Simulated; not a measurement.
Consider a (001) superlattice of 4 unit cells of SrHfO3 and 4 of BaHfO3 (both in the cubic perovskite type), in-plane lattice that of KTaO3; the cell holds Sr4O24Hf8Ba4 (SrHfO3 held in this type, which need not be the stable form; untilted and non-polar, as the cell's symmetry holds it, where a distortion can lie lower). Offsets are the edge of BaHfO3 less that of SrHfO3.

Values marked by level come from PBE (plane waves to 420 eV, PAW); HSE06 (plane waves to 420 eV, PAW); HSE06 with spin-orbit coupling (plane waves to 420 eV, PAW). Geometries and values that name no level are of the first. Values not marked SOC have no spin–orbit coupling; PBE gaps are too small against experiment. Its k-point mesh 6×6×1, Fermi–Dirac width 0.01 eV. HSE06 ran on meshes of its own (4×4×1, 5×5×5); its edges and gaps are taken over the mesh and over extra points off it, mostly where PBE has its edges.

### Question
Predict its period, gap and band alignment.

### Answer
period: 34.09 Å
in-plane lattice vector: 4.025 Å
strain of bulk SrHfO3 held on this lattice, in plane and along the normal: -3.03 %, then +1.45 %
strain of bulk BaHfO3 held on this lattice, in plane and along the normal: -4.32 %, then +2.53 %
PBE gap of the superlattice over the mesh and listed points off it: 3.52 eV
HSE06 gap of the superlattice over the mesh and listed points off it: 5.02 eV
HSE06+SOC gap of the superlattice over the mesh and listed points off it: 4.95 eV
valence offset, BaHfO3 less SrHfO3 (PBE): -0.13 eV
valence offset, BaHfO3 less SrHfO3 (HSE06 edges on the PBE line-up): -0.14 eV
conduction offset, BaHfO3 less SrHfO3 (HSE06 edges on the PBE line-up): -0.35 eV
alignment (HSE06 edges on the PBE line-up): type II (staggered)
valence offset with the HSE06 line-up: -0.17 eV
conduction offset with the HSE06 line-up: -0.39 eV
